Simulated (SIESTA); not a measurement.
# Worked example: self-consistent single point of AgCl (I4mm, 2 atoms in the cell) in SIESTA

Computed with GGA PBE, numerical atomic orbitals DZP, PseudoDojo PBE standard norm-conserving potentials (rewritten from UPF to PSML) run with SIESTA 5.4.2.

The input file:

```
# files in the folder: Ag.psml Cl.psml (PseudoDojo PBE standard)
SystemName  AgCl
SystemLabel agcl

NumberOfAtoms                2
NumberOfSpecies              2
%block ChemicalSpeciesLabel
  1 47 Ag
  2 17 Cl
%endblock ChemicalSpeciesLabel
LatticeConstant              1.0 Ang
%block LatticeVectors
     0.000000000    2.761125000    2.761125000
     2.761125000    0.000000000    2.761125000
     2.761125000    2.761125000    0.000000000
%endblock LatticeVectors
AtomicCoordinatesFormat      Fractional
%block AtomicCoordinatesAndAtomicSpecies
     0.009054000    0.009054000   -0.009054000  1
     0.500000000    0.500000000    0.500000000  2
%endblock AtomicCoordinatesAndAtomicSpecies

XC.functional                GGA
XC.authors                   PBE
PAO.BasisSize                DZP
PAO.EnergyShift              0.01 Ry
MeshCutoff                   300 Ry
%block kgrid.MonkhorstPack
    8   0   0  0.0
    0   8   0  0.0
    0   0   8  0.0
%endblock kgrid.MonkhorstPack
OccupationFunction           FD
ElectronicTemperature        0.02 eV

MaxSCFIterations             150
SCF.Mixer.Method             Broyden
SCF.Mixer.Weight             0.2
SCF.Mixer.History            8
SCF.DM.Tolerance             1.0E-05
Diag.ParallelOverK           true
WriteForces                  true
Charge.Mulliken              end
```

The program printed (abridged):

```
reinit: Reading from file input.fdf

reinit: System Name: AgCl
reinit: System Label: agcl

coor:   Atomic-coordinates input format  =     Fractional

siesta: Atomic coordinates (Bohr) and species
siesta:      0.00000   0.00000   0.09448  1        1
siesta:      5.21777   5.21777   5.21777  2        2

siesta: System type = bulk

initatomlists: Number of atoms, orbitals, and projectors:      2    32    36

siesta: ******************** Simulation parameters ****************************
redata: Spin configuration                          = none
redata: Time-Reversal Symmetry                      = T
redata: Number of Atomic Species                    =        2
redata: Mesh Cutoff                                 =   300.0000 Ry
redata: Net charge of the system                    =     0.0000 |e|
redata: Min. number of SCF Iter                     =        0
redata: Max. number of SCF Iter                     =      150
redata: SCF convergence failure will abort job
redata: SCF mix quantity                            = Hamiltonian
redata: Mix DM or H after convergence               =   F
redata: Recompute H after scf cycle                 =   F
redata: Mix DM in first SCF step                    =   T
redata: No kicks to SCF
redata: DM Mixing Weight for Kicks                  =     0.5000
redata: Require Harris convergence for SCF          =   F
redata: Harris energy tolerance for SCF             =     0.000100 eV
redata: Require DM convergence for SCF              =   T
redata: DM tolerance for SCF                        =     0.000010
redata: Require EDM convergence for SCF             =   F
redata: EDM tolerance for SCF                       =     0.001000 eV
redata: Require H convergence for SCF               =   T
redata: Hamiltonian tolerance for SCF               =     0.001000 eV
redata: Require (free) Energy convergence for SCF   =   F
redata: (free) Energy tolerance for SCF             =     0.000100 eV
   [... lines left out ...]
diag: Parallel distribution                         =     1 x     1
diag: Used triangular part                          = Lower
diag: Absolute tolerance                            =  0.100E-15
diag: Orthogonalization factor                      =  0.100E-05
diag: Memory factor                                 =  1.0000

superc: Internal auxiliary supercell:     5 x     5 x     5  =     125
superc: Number of atoms, orbitals, and projectors:    250   4000   4500

                        Single-point calculation

superc: Internal auxiliary supercell:     5 x     5 x     5  =     125
superc: Number of atoms, orbitals, and projectors:    250   4000   4500

outcell: Unit cell vectors (Ang):
        0.000000    2.761125    2.761125
        2.761125    0.000000    2.761125
        2.761125    2.761125    0.000000

outcell: Cell vector modules (Ang)   :    3.904820    3.904820    3.904820
outcell: Cell angles (23,13,12) (deg):     60.0000     60.0000     60.0000
outcell: Cell volume (Ang**3)        :     42.1006
new_DM -- step:     1
Initializing Density Matrix...

Attempting to read DM from file... Failed...
DM filled with atomic data:

InitMesh: MESH = 36 x 36 x 36 = 46656
InitMesh: Mesh cutoff (required, used) =   300.000   352.368 Ry

stepf: Fermi-Dirac step function
        iscf     Eharris(eV)        E_KS(eV)     FreeEng(eV)     dDmax    Ef(eV) dHmax(eV)
   scf:    1    -4656.239004    -4660.058548    -4660.060292  0.631219 -1.729760 12.724696
   scf:    2    -4665.267154    -4663.108333    -4663.108333  0.352929 -2.773056  5.116756
   scf:    3    -4663.870786    -4663.603961    -4663.603961  0.220755 -3.199299  0.846495
   scf:    4    -4663.545180    -4663.594572    -4663.594572  0.112546 -3.247076  1.131268
   scf:    5    -4663.626236    -4663.618886    -4663.618886  0.062671 -3.276738  0.089288
   scf:    6    -4663.617471    -4663.618253    -4663.618253  0.005406 -3.256788  0.205743
   [... 2 lines left out ...]
   scf:    9    -4663.619084    -4663.619079    -4663.619079  0.000804 -3.311421  0.006677
   scf:   10    -4663.619080    -4663.619080    -4663.619080  0.000341 -3.313058  0.000448
   scf:   11    -4663.619080    -4663.619080    -4663.619080  0.000022 -3.313177  0.000144
   scf:   12    -4663.619080    -4663.619080    -4663.619080  0.000011 -3.313190  0.000111
   scf:   13    -4663.619080    -4663.619080    -4663.619080  0.000008 -3.313200  0.000086
SCF Convergence by DM+H criterion
max |DM_out - DM_in|         :     0.0000084824
max |H_out - H_in|      (eV) :     0.0000862335
SCF cycle converged after 13 iterations

Using DM_out to compute the final energy and forces

siesta: E_KS(eV) =            -4663.6191

siesta: E_KS - E_eggbox =     -4663.6191

siesta: Atomic forces (eV/Ang):
     1   -0.000004   -0.000004   -0.057864
     2   -0.000012   -0.000012    0.057907
   Tot   -0.000015   -0.000015    0.000043
   Max    0.057907
   Res    0.033420    sqrt( Sum f_i^2 / 3N )
   Max    0.057907    constrained

Stress tensor Voigt[x,y,z,yz,xz,xy] (kbar):        8.42        8.42        7.05       -0.21       -0.21       -0.21
(Free)E + p*V (eV/cell)    -4663.8283
Target enthalpy (eV/cell)    -4663.6191

siesta: Program's energy decomposition (eV):
siesta: Ebs     =      -672.147716
siesta: Eions   =      6317.452595
siesta: Ena     =       761.319166
siesta: Ekin    =      1610.391718
siesta: Enl     =         3.473015
siesta: Eso     =         0.000000
siesta: Edftu   =         0.000000
siesta: DEna    =        31.881813
siesta: DUscf   =         0.802152
siesta: DUext   =         0.000000
siesta: Ex      =      -710.501476
siesta: Ec      =       -43.532873
siesta: Exc     =      -754.034349
siesta: Eharris =     -4663.619080
siesta: Etot    =     -4663.619080
siesta: FreeEng =     -4663.619080

siesta: Atomic forces (eV/Ang):
siesta:      1   -0.000004   -0.000004   -0.057864
siesta:      2   -0.000012   -0.000012    0.057907
siesta: ----------------------------------------
siesta:    Tot   -0.000015   -0.000015    0.000043

siesta: Stress tensor (static) (eV/Ang**3):
siesta:     0.005254   -0.000133   -0.000133
siesta:    -0.000133    0.005254   -0.000133
siesta:    -0.000133   -0.000133    0.004398

siesta: Cell volume =         42.100592 Ang**3

siesta: Pressure (static):
siesta:                Solid            Molecule  Units
siesta:          -0.00005411         -0.00006765  Ry/Bohr**3
siesta:          -0.00496854         -0.00621091  eV/Ang**3
siesta:          -7.96048220         -9.95097218  kBar

mulliken: Atomic and Orbital Populations:

Species: Ag
Atom  Qatom  Qorb
               4s      5s      5s      4py     4pz     4px     5py     5pz
               5px     4dxy    4dyz    4dz2    4dxz    4dx2-y2 4dxy    4dyz
               4dz2    4dxz    4dx2-y2
   1 19.051   2.001   0.712  -0.153   2.003   2.003   2.003   0.220   0.220
              0.220   1.993   1.992   1.877   1.992   1.877  -0.020  -0.020

              0.076  -0.020   0.076

Species: Cl
Atom  Qatom  Qorb
               3s      3s      3py     3pz     3px     3py     3pz     3px
               3Pdxy   3Pdyz   3Pdz2   3Pdxz   3Pdx2-y2
   2  6.949   1.783   0.067   1.547   1.546   1.547   0.116   0.116   0.116
              0.016   0.017   0.031   0.017   0.031

mulliken: Qtot =       26.000

Mulliken Atomic Populations:
Atom #   charge [q] valence [e]  Species
     1    -0.051276   19.051276  Ag
     2     0.051276    6.948724  Cl
 Total    -0.000000
```

The run converged in 13 iterations.

The starting cell has typed, rounded lattice constants, without a prior relaxation at this level. Its lattice was rescaled by up to half a per cent. One atom was moved a little off its site on purpose. Values carry the incompleteness of an atom-centred basis.
